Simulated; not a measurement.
Consider these faces of rock-salt AgCl, relaxed from ideal cuts in 1x1 cells: (100), (110), (211).

Calculation: PBE (plane waves to 420 eV, PAW).

Problem. Rank these by surface energy (lowest first), as PBE gives it.

Solution. (100) (0.13 J/m²), (211) (0.15 J/m²), (110) (0.27 J/m²). The (211) face owes its low place to a strong rearrangement: atoms move by up to 1.3 Å as it relaxes, and its surface energy falls from 0.51 J/m² for the ideal cut.
